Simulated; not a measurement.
The parent structure is HfO2 in the fluorite structure (space group Fm-3m, No. 225; a = 5.044 Å).

The other end (x = 1) is ZrO₂ in the fluorite structure (space group Fm-3m, No. 225): 10.82 Å³/atom, gap 3.33 eV; this end may not be an ambient phase.

Calculations: PBEsol, no spin-orbit coupling.

Zr replaces a fraction x of Hf; each row is one arrangement (x, atoms in the cell, starting space group or random), fully relaxed.

One change was made to it. Results:

| quantity | base | after |
|---|---|---|
| mean first-shell distances | – | Hf–O 2.184 Å (end compound 2.184 Å), Zr–O 2.192 Å (end compound 2.193 Å) |
| gap character (in this cell's own zone, which can be folded) | – | indirect, T → Γ |
| band gap | 3.69 eV | 3.41 eV |
| volume per atom | 10.69 Å³ | 10.72 Å³ |

Problem. Which change produced these results?
(A) x(Zr) = 0.5, 12 atoms, I4_1/amd
(B) x(Zr) = 0.25, 12 atoms, Pm-3m
(C) x(Zr) = 0.333, 9 atoms, P-3m1
(D) x(Zr) = 0.333, 9 atoms, I4/mmm
(E) x(Zr) = 0.25, 12 atoms, Cmmm

Solution. E, x(Zr) = 0.25, 12 atoms, Cmmm. For comparison, the band gap in the other runs: x(Zr) = 0.25, 12 atoms, Pm-3m gives 3.37 eV; x(Zr) = 0.333, 9 atoms, P-3m1 gives 3.50 eV; x(Zr) = 0.333, 9 atoms, I4/mmm gives 3.48 eV; x(Zr) = 0.5, 12 atoms, I4_1/amd gives 3.46 eV.

Each cell is one ordered arrangement of few atoms, which overstates ordering effects compared with a random alloy. Spin-orbit coupling, missing from the scalar runs, can matter with Hf. Whether these cells are dynamically stable was not tested. This is not the structure that HfO2 has at room temperature and ambient pressure. This is not the structure that ZrO2 has at room temperature and ambient pressure. k-point labels follow each cell's own Brillouin zone.
